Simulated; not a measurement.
```yaml
crystal:
  lattice:
    - [4.23747, 0.00000, 0.00000]
    - [0.00000, 5.98996, 0.00000]
    - [0.00000, 0.00000, 28.60626]
  atoms:
    - { symbol: Al, position: [0.00000, 0.97678, 0.99653] }
    - { symbol: As, position: [0.50000, 0.20760, 0.00143] }
    - { symbol: Al, position: [0.50000, 0.47398, 0.06788] }
    - { symbol: As, position: [0.00000, 0.71544, 0.06582] }
    - { symbol: Al, position: [0.00000, 0.97315, 0.13568] }
    - { symbol: As, position: [0.50000, 0.21567, 0.13664] }
    - { symbol: Al, position: [0.50000, 0.47313, 0.20545] }
    - { symbol: As, position: [0.00000, 0.71634, 0.20545] }
    - { symbol: Al, position: [0.00000, 0.97315, 0.27522] }
    - { symbol: As, position: [0.50000, 0.21567, 0.27426] }
    - { symbol: Al, position: [0.50000, 0.47398, 0.34302] }
    - { symbol: As, position: [0.00000, 0.71544, 0.34508] }
    - { symbol: Al, position: [0.00000, 0.97678, 0.41437] }
    - { symbol: As, position: [0.50000, 0.20760, 0.40947] }
    - { symbol: Hg, position: [0.50000, 0.49656, 0.47681] }
    - { symbol: S, position: [0.00000, 0.77786, 0.48271] }
    - { symbol: Hg, position: [0.00000, 0.04231, 0.55759] }
    - { symbol: S, position: [0.50000, 0.28840, 0.55796] }
    - { symbol: Hg, position: [0.50000, 0.53817, 0.63171] }
    - { symbol: S, position: [0.00000, 0.78760, 0.63102] }
    - { symbol: Hg, position: [0.00000, 0.03667, 0.70545] }
    - { symbol: S, position: [0.50000, 0.28686, 0.70545] }
    - { symbol: Hg, position: [0.50000, 0.53817, 0.77919] }
    - { symbol: S, position: [0.00000, 0.78760, 0.77988] }
    - { symbol: Hg, position: [0.00000, 0.04231, 0.85331] }
    - { symbol: S, position: [0.50000, 0.28840, 0.85294] }
    - { symbol: Hg, position: [0.50000, 0.49656, 0.93409] }
    - { symbol: S, position: [0.00000, 0.77786, 0.92819] }
```

Levels used, each named beside its values: PBE (plane waves to 420 eV, PAW); HSE06 (plane waves to 420 eV, PAW); HSE06 with spin-orbit coupling (plane waves to 420 eV, PAW). Geometries and values that name no level are of the first. Values not marked SOC have no spin–orbit coupling. Its k-point mesh 7×5×1, Fermi–Dirac width 0.01 eV. HSE06 ran on meshes of its own (4×3×1, 5×4×5, 4×3×4); its edges and gaps are taken over the mesh and over extra points off it, mostly where PBE has its edges.

Question: This cell holds two materials in layers. Name them, and give its gap and band alignment.

Answer: A (110) superlattice of 7 layers of AlAs and 7 of HgS (both in the zinc blende type), in-plane lattice that of HgS; the cell holds Al7As7Hg7S7 (HgS held in this type, which need not be the stable form). Offsets are the edge of HgS less that of AlAs.
- strain of bulk AlAs held on this lattice, in plane and along the normal = +4.61 and +4.56 %, then -2.12 %
- PBE gap of the superlattice over the mesh and listed points off it = 0.20 eV
- HSE06 gap of the superlattice over the mesh and listed points off it = 0.81 eV
- HSE06+SOC gap of the superlattice over the mesh and listed points off it = 0.79 eV
- valence offset with the HSE06 line-up = -0.45 eV
- conduction offset with the HSE06 line-up = -1.77 eV
- valence offset (HSE06+SOC) = -0.44 eV
- conduction offset (HSE06+SOC) = -1.77 eV
- alignment of the strained bulk edges (HSE06+SOC) = type III (broken gap); the superlattice itself still has a gap, since confinement in its thin layers moves the levels away from the bulk edges
